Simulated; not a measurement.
Step 5 of the relaxation of N on the O site + N on the O site (second shell) + O vacancy in polar orthorhombic ZrO2, charge 0: positions (Å) and forces (eV/Å). Calculation: PBE, PAW (plane waves to 420 eV). 2×2×2 shifted k-points, no spin polarisation. The relaxation began from host sites, with small random moves.

```
95
Lattice="10.6476 0.0000 0.0000 0.0000 10.1959 0.0000 0.0000 0.0000 10.2564" Properties=species:S:1:pos:R:3:forces:R:3 pbc="T T T"
Zr     0.1680     1.2796     1.3494    0.1079    0.0779    0.1217
Zr     2.4537     1.3145     3.8534    0.0758   -0.0440   -0.1414
Zr     2.8046     3.6971     1.2963    0.0226    0.1086    0.0462
Zr     5.0937     3.7817     3.8693    0.0890   -0.0623    0.0985
N      0.6994     0.2585     3.0769   -0.1605    0.2224    0.0000
O      1.2176     2.7160     0.0426   -0.0275   -0.0870    0.0579
O      1.3962     2.7884     2.6057   -0.0658   -0.0445    0.0351
O      1.8865     0.2857     0.4743    0.0050    0.0127   -0.0712
O      3.3557     4.7609     3.1320   -0.0441    0.0206    0.0050
O      3.8468     2.3469     0.0356    0.0220   -0.0712    0.0254
O      4.0998     2.4253     2.5845    0.0904   -0.0094   -0.0431
O      4.5797     4.7596     0.5881   -0.0142   -0.0187   -0.0227
Zr     0.1575     1.3585     6.4224    0.1158    0.0847    0.1574
Zr     2.4767     1.3456     8.9969    0.0963    0.0020    0.0610
Zr     2.8367     3.7179     6.4639    0.0762    0.0366   -0.0115
Zr     5.1523     3.7317     9.0336    0.0159    0.0159    0.0363
O      0.7067     0.3065     8.2195   -0.0666   -0.0212   -0.0540
O      1.2005     2.7413     5.1944   -0.1109    0.0356   -0.0041
O      1.4550     2.7149     7.7402   -0.0603   -0.0520   -0.0283
O      1.9292     0.2977     5.7007   -0.0678    0.0115    0.0410
O      3.3725     4.7519     8.3215   -0.0387   -0.0005   -0.0447
O      3.8837     2.3609     5.1821   -0.0164    0.0188    0.0168
O      4.1203     2.3756     7.7473   -0.0025    0.0066    0.0413
O      4.5914     4.7813     5.6975    0.0192    0.0532    0.0960
Zr     0.1530     6.4509     1.3830    0.0261   -0.0569   -0.0696
Zr     2.5514     6.4197     3.9312    0.0452   -0.0728   -0.0234
Zr     2.8507     8.9134     1.4170    0.0594    0.0938    0.1239
Zr     5.1503     8.8724     3.8528   -0.0867    0.0281   -0.1036
O      0.6679     5.4901     3.2364    0.0050    0.0050   -0.0101
O      1.1283     7.7854     0.0999   -0.0132    0.0678   -0.0502
O      1.5364     7.7573     2.6645   -0.0760   -0.0524   -0.0147
O      1.9053     5.4254     0.6351   -0.0736    0.0569   -0.0121
N      3.6168    10.0131     3.0420    0.1294   -0.2757    0.0325
O      3.8513     7.4818     0.0707    0.0145    0.0349    0.0205
O      4.1428     7.4379     2.6306    0.0458    0.0292    0.0437
O      4.6080     9.8708     0.4929    0.0443    0.0515   -0.0147
Zr     0.1812     6.4181     6.5025    0.0817   -0.0181    0.0252
Zr     2.4857     6.4498     9.0784    0.0409   -0.0577   -0.0266
Zr     2.8643     8.8286     6.4649   -0.0136   -0.0423    0.0583
Zr     5.1290     8.8455     8.9825    0.0171   -0.1381    0.0314
O      0.7085     5.4177     8.3065   -0.0089   -0.0375    0.0093
O      1.3058     7.7918     5.2613   -0.0612    0.0242   -0.0312
O      1.4744     7.8213     7.8008   -0.0257    0.0441   -0.0813
O      1.9618     5.4115     5.7490   -0.0363    0.0520   -0.0243
O      3.4001     9.8701     8.2359   -0.0756    0.0558   -0.0154
O      3.9395     7.4661     5.1774   -0.0418    0.0734   -0.0331
O      4.1156     7.4448     7.7421    0.0208    0.0083   -0.0053
O      4.6498     9.8370     5.7435   -0.0614   -0.0097   -0.0815
Zr     5.4623     1.2958     1.3610   -0.1230    0.0634    0.0860
Zr     7.7292     1.5709     3.9904    0.0355    0.1032   -0.0585
Zr     8.1364     3.7449     1.3112   -0.1302    0.0042    0.0404
Zr    10.4843     3.7383     3.8915    0.0237   -0.0041   -0.0214
O      6.4925     0.1899     3.0402   -0.0253    0.0077    0.0748
O      6.4843     2.6780     0.0845    0.0181    0.0252   -0.0354
O      6.6889     2.8013     2.6436    0.1412   -0.1050    0.0256
O      7.2334     0.3067     0.5086    0.0611   -0.1978    0.1548
O      8.7294     4.8337     3.1077    0.0151   -0.0732    0.0055
O      9.1541     2.4033     0.0466   -0.0015   -0.0008    0.0081
O      9.3205     2.3115     2.6500    0.0600   -0.1040    0.0492
O      9.9300     4.7518     0.6273   -0.0016    0.0271   -0.0038
Zr     5.4744     1.3382     6.4877   -0.0239    0.1464   -0.1113
Zr     7.8243     1.3362     9.0182   -0.0514    0.1587   -0.0574
Zr     8.1668     3.7876     6.5160   -0.0358   -0.0180    0.0092
Zr    10.5003     3.7099     9.0534   -0.0364    0.1105   -0.0438
O      6.0400     0.3281     8.2576    0.0366    0.0039   -0.0216
O      6.5457     2.7631     5.1781   -0.1442    0.0471    0.1083
O      6.7820     2.7242     7.7555    0.0694    0.0026    0.0168
O      7.2647     0.3739     5.7182    0.0880   -0.0221   -0.1498
O      8.7222     4.7633     8.2924    0.0122   -0.0052   -0.0047
O      9.2043     2.4297     5.2228   -0.0159   -0.0512   -0.0503
O      9.4619     2.3573     7.7616   -0.0344    0.0272   -0.0664
O      9.9402     4.7674     5.7364   -0.0188   -0.0362   -0.0245
Zr     5.4595     6.4335     1.3315   -0.0261   -0.0160   -0.0057
Zr     7.8308     6.4916     3.9036   -0.0353   -0.0681    0.0326
Zr     8.0497     8.7567     1.1690   -0.0606   -0.0397   -0.1400
Zr    10.6979     8.7838     3.9724    0.1005    0.0267   -0.0209
O      6.0312     5.4633     3.1832    0.0325    0.0116   -0.0573
O      6.5216     7.7986     0.0104   -0.0366    0.0303    0.0215
O      6.7943     7.7909     2.5653    0.1083    0.0617   -0.0546
O      7.2315     5.4014     0.5533   -0.0056    0.0406   -0.0504
O      9.1598     7.3989     0.0490   -0.1002    0.1215    0.0488
O      9.4026     7.8208     2.6219    0.0440   -0.0278    0.0118
O      9.8095     9.8796     0.5409   -0.0660   -0.0740    0.1272
Zr     5.5065     6.4775     6.4229   -0.0170   -0.0928    0.0590
Zr     7.7937     6.4381     8.9781    0.0033   -0.1085    0.0146
Zr     8.1623     8.8393     6.4368   -0.0644   -0.0986    0.0090
Zr    10.4924     8.8390     9.0323    0.0792   -0.0689    0.0145
O      6.0543     5.4036     8.2390   -0.0449    0.0167    0.0124
O      6.6128     7.8553     5.1657   -0.0429    0.0014    0.0316
O      6.7666     7.8191     7.7208    0.0521    0.0124    0.0007
O      7.2790     5.4488     5.7129    0.0472   -0.0411   -0.0126
O      8.6900     9.8420     8.2583    0.0601    0.0070   -0.0731
O      9.2508     7.4370     5.1885   -0.0059    0.0313    0.0463
O      9.4403     7.4776     7.7461    0.0409    0.0155    0.0105
O      9.8498     9.9055     5.5949    0.0024   -0.0112   -0.1217
```

The cell's energy here lies 0.052 eV above the relaxed end, reached after 9 steps.
